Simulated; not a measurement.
Surface energy of the (211) surface of rock-salt VN (a high-symmetry phase, unstable at 0 K and held by its symmetry) in its 1x1 cell (cut with top plane N + V, bottom plane N + V), outermost plane spacing 0.84 Å in the ideal cut, worked from total energies, which count from the potentials' own zero.

All values below come from PBE (plane waves to 420 eV, PAW).

Model: 26-atom slab, N13V13, 10.1 Å thick at the start (thin: gaps and levels are the slab's own), 13x6x1 mesh, Fermi-Dirac 0.1 eV, dipole correction, all atoms relaxed; start symmetry kept, larger cells not searched; no spin, no spin-orbit, no U.

```
quantity                                             value
------------------------------------------  --------------
slab, N13V13                                -42873.9540 eV
bulk cell, NV, on the slab's in-plane mesh   -3298.3534 eV
area of one face                                 20.758 Å²
```

Task: What surface energy follows, as the mean over the slab's two faces?

Result: the slab holds N = 13 bulk cells, so E(slab) − N·E(bulk) = 4.640 eV. Divided by 2A = 41.52 Å² this is 111.8 meV/Å², and with 1 eV/Å² = 16.02 J/m², γ = 1.79 J/m².
